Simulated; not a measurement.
A calculation on antifluorite Li2Te returned lattice constant a 6.344 Å, bulk modulus 29.7 GPa, cohesive energy 3.37 eV/atom, formation enthalpy -1.070 eV/atom.

For reference: lattice constant a 6.517 Å (measured, temperature not stated, not corrected to a static lattice; as tabulated in Syrotyuk et al. (2015), arXiv:1510.06546); formation enthalpy -1.229 eV/atom (measured, 298 K, copied from a table, unchecked, not corrected to a static lattice; as tabulated in Wang et al. (2021), doi:10.1038/s41598-021-94550-5).

Task: Which level of theory produced these numbers?
A. LDA
B. PBE0
C. r²SCAN
D. HSE06

Result: A, LDA

The others give: PBE0 6.482 Å, 27.5 GPa, 2.94 eV/atom, -1.191 eV/atom; HSE06 6.480 Å, 27.3 GPa, 2.94 eV/atom, -1.175 eV/atom; r²SCAN 6.512 Å, 26.8 GPa, 3.00 eV/atom, -1.195 eV/atom.

Unless a cell is named, each level is at its own relaxed cell (HSE06 22.68, LDA 21.28, PBE0 22.69, r²SCAN 23.01 Å³/atom).

Caveats: an element that serves as reference has a cell well above its measured volume (r²SCAN; also PBE0 and HSE06, for trigonal Te), which affects the formation enthalpies. The program's density-functional and Hartree–Fock values are scalar-relativistic unless marked +SOC, with PAW data made under PBE.
